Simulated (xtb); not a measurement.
xtb 6.7.1, GFN2-xTB: Cu(Cl)(k2OAc)(OH2)2 (CC1[O][Cu](<-[OH2])(<-[OH2])([Cl])<-[O]=1), charge 0, multiplicity 2, 15 atoms. The geometry is a generated start, not checked to be a minimum at this level.

```json
{
 "method": "GFN2-xTB",
 "--acc": "1 (default)",
 "--etemp (K)": "300 (default)",
 "detailed input (--input)": "none: ANC optimiser, Lindh (1995) Hessian, microcycle=20, maxdispl=1.0, hlow=0.01 (default)",
 "basis_functions": "51",
 "valence_electrons": "57"
}
```

```xyz
15

Cu    -0.3601     0.8259    -0.3050
Cl    -0.7418     2.8081     0.6876
C      2.4539    -1.7204     0.0472
C      1.3422    -0.7341    -0.1008
O      0.9393    -0.0464     0.8751
O      0.7507    -0.5620    -1.1970
H      3.0037    -1.7934    -0.8868
H      3.1068    -1.4226     0.8626
H      2.0282    -2.6964     0.2756
O     -1.7803     1.4026    -1.6261
H     -1.8277     2.3250    -1.3120
H     -2.5733     0.9581    -1.3016
O     -2.2088     0.1487     0.9605
H     -2.2813     0.9935     1.4318
H     -1.8515    -0.4865     1.5891
```

Charge 0 and multiplicity 2 are set for this test and not shown to be the ground state. GFN-xTB has no spin term: --uhf 1 sets the occupations alone.

The structure is relaxed from this start with --opt LEVEL for the levels crude, sloppy, loose, lax, normal, tight, vtight, extreme, once each. Up to the end of the extreme run atoms move by at most 0.19 Å along an axis.

**Question.** What is the loosest level that ends within 1 meV of the extreme run, and how many cycles does it take?

**Answer.** lax: 7 cycles against 22, ending 0.48 meV above.

| level | cycles | energy above the extreme run (meV) | gradient norm (eV/Å) |
|---|---|---|---|
| crude | 1 | 5.8 | 0.13 |
| sloppy | 1 | 5.8 | 0.13 |
| loose | 1 | 5.8 | 0.13 |
| lax | 7 | 0.48 | 0.080 |
| normal | 10 | 0.094 | 0.046 |
| tight | 13 | 0.013 | 0.011 |
| vtight | 15 | under 0.01 | 0.0063 |
| extreme | 22 | — | 0.0012 |
